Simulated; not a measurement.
Start from Al₂CdS₄ (space group I-4, No. 82; a = 5.521 Å, c = 10.154 Å). Axes: x, y, z lie along a, b, c of the conventional cell.

Computed with PBEsol/PAW, scalar-relativistic without spin-orbit coupling.

Strains are applied to the cell and any free atomic positions relax.

One change was made to it. Results:

The shortest interatomic distance grows by 0.3 pm, from 226.1 pm to 226.4 pm; the energy goes up by 2.0 meV/atom; the electron mass goes from 0.36 mₑ along c, 0.23 mₑ across (at Γ) to 0.33 mₑ along z, 0.23 mₑ across (at Γ).

### Question
Name the change that was made.
(A) uniaxial strain ε_xx = +2.25 %
(B) uniaxial strain ε_xx = +0.75 %
(C) uniaxial strain ε_xx = +3.00 %

### Answer
A, uniaxial strain ε_xx = +2.25 %. For comparison, the energy relative to the base in the other runs: uniaxial strain ε_xx = +3.00 % gives +3.6 meV/atom; uniaxial strain ε_xx = +0.75 % gives +0.2 meV/atom.

The levels and masses belong to the bands next to the band gap. Effective masses come from finite differences of ±0.01 Å⁻¹. Whether these cells are dynamically stable was not tested.
